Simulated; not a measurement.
A self-consistent single point of Ta3W (I4mm, 4 atoms in the cell) with the unnamed code.

Method: LDA (PW92), default PAW files made with PBE (plane waves; the unnamed code).

The change in words: lattice scaled by 0.98; basis.ecutwfc: 420 eV → 170 eV. Reference geometry:
```yaml
crystal:
  lattice:
    - [0.00000, 3.25084, 3.25084]
    - [3.25084, 0.00000, 3.25084]
    - [3.25084, 3.25084, 0.00000]
  atoms:
    - { symbol: Ta, position: [0.25000, 0.25000, 0.25000] }
    - { symbol: Ta, position: [0.75000, 0.75000, 0.75000] }
    - { symbol: Ta, position: [0.50769, 0.50769, 0.49231] }
    - { symbol: W, position: [0.00000, 0.00000, 0.00000] }
```

Reference input (self-consistent single point, DFT, LDA (PW92), plane waves, default PAW files made with PBE): basis.ecutwfc = 420 eV; kpoints.mp_grid.grid = 7 7 7; hamiltonian.xc = lda; hamiltonian.pseudopotentials = {kind: paw} (the program's default PAW files); scf.occupations.method = gaussian; scf.occupations.width = 0.1 eV. This run's input differs from it in these lines:

Unnamed-code input:
```diff
@@ -2,5 +2,5 @@
   lattice:
-    - [0.000000, 3.250839, 3.250839]
-    - [3.250839, 0.000000, 3.250839]
-    - [3.250839, 3.250839, 0.000000]
+    - [0.000000, 3.185822, 3.185822]
+    - [3.185822, 0.000000, 3.185822]
+    - [3.185822, 3.185822, 0.000000]
   atoms:
@@ -11,3 +11,3 @@
 basis:
-  ecutwfc: 420.0 eV
+  ecutwfc: 170.0 eV
 kpoints:
```

The program printed (abridged):

```
SCF iter   1: F=—  HF=-39156.489503 eV  |F-HF|=—  |Δ(HF+E_count)|=         —  Δρ=9.62e-2  dr2=3.22e0  ethr=1.77e-3  ⟨swp⟩=4.0  Hψ=4723  notcnv=0
all-band conjugate gradients solve this SCF's bands
preconditioner: auto → Kerker (q_TF=auto, 2.639 Å⁻¹)
SCF iter   2: F=—  HF=-39155.361197 eV  |F-HF|=—  |Δ(HF+E_count)|=    1.13e0  Δρ=5.42e-2  dr2=1.00e0  ethr=1.77e-3  ⟨swp⟩=2.0  Hψ=2847  notcnv=0  defer=33
SCF iter   3: F=—  HF=-39154.843330 eV  |F-HF|=—  |Δ(HF+E_count)|=   5.18e-1  Δρ=2.80e-3  dr2=3.22e-3  ethr=1.77e-3  ⟨swp⟩=2.0  Hψ=2495  notcnv=0  defer=33
SCF iter   4: F=—  HF=-39154.841760 eV  |F-HF|=—  |Δ(HF+E_count)|=   1.57e-3  Δρ=2.93e-4  dr2=4.43e-5  ethr=6.07e-6  ⟨swp⟩=2.0  Hψ=1521  notcnv=0  defer=33
SCF iter   5: F=—  HF=-39154.841750 eV  |F-HF|=—  |Δ(HF+E_count)|=   9.82e-6  Δρ=5.16e-5  dr2=1.20e-6  ethr=8.37e-8  ⟨swp⟩=2.2  Hψ=1787  notcnv=0  defer=33
SCF iter   6: F=-39154.841750 eV  HF=-39154.841750 eV  |F-HF|=1.53e-8  |Δ(HF+E_count)|=   1.71e-7  Δρ=8.80e-6  dr2=4.06e-8  ethr=1.89e-10  ⟨swp⟩=7.2  Hψ=4626  notcnv=0
SCF 1 converged in 6 iterations: F = -39154.841750 eV  dr2 = 4.06e-8
Free energy (F): -39154.841750 eV
Internal energy: -39154.819330 eV  (E = F + TS)
E sigma→0 (E₀):  -39154.830540 eV
Entropy (-TS):   -0.022419 eV (-5.605 meV/atom)
Fermi energy:    20.960270 eV
--- Forces (eV/Å), atoms counted from 1 ---
  atom   1  Ta     0.00000000    -0.00000000     0.25175530
  atom   2  Ta     0.00000000     0.00000000     0.25175530
  atom   3  Ta     0.00000000     0.00000000    -0.56952716
  atom   4  W      0.00000000     0.00000000     0.06600371
--- Stress (GPa, compression-positive) ---
       -3.490849       0.000000      -0.000000
        0.000000      -3.490849      -0.000000
       -0.000000       0.000000      -3.661805
  P = ⅓ Tr σ = -3.5478 GPa (-35.478 kbar)
  The stress holds the Pulay correction. Without it, at fixed plane waves, as pw.x and ABINIT print it: P = -224.4252 GPa
```

The run converged in 6 iterations. Against the reference run the free energy rises by 5.74 eV/atom, the pressure goes from -6.92 to -3.55 GPa and the largest force goes from 0.602 to 0.570 eV/Å.

The starting cell comes from a database of computed structures (which also holds hypothetical and non-ambient phases and stackings), without a prior relaxation at this level. Its lattice was rescaled by up to half a per cent. One atom was moved a little off its site on purpose. For this run, on top of that: lattice scaled by 0.98. Spin polarisation is off. The unnamed code's pressure includes its estimate of the finite-basis (Pulay) stress. Without the estimate this run gives -224.43 GPa. The cutoff lies far below the one recommended for these files, so the rise in free energy is mostly basis-set error and not the cost of the compression. The pressure is not converged either: it is a small remainder after a very large Pulay correction, and its change doesn't show how the crystal responds to compression.
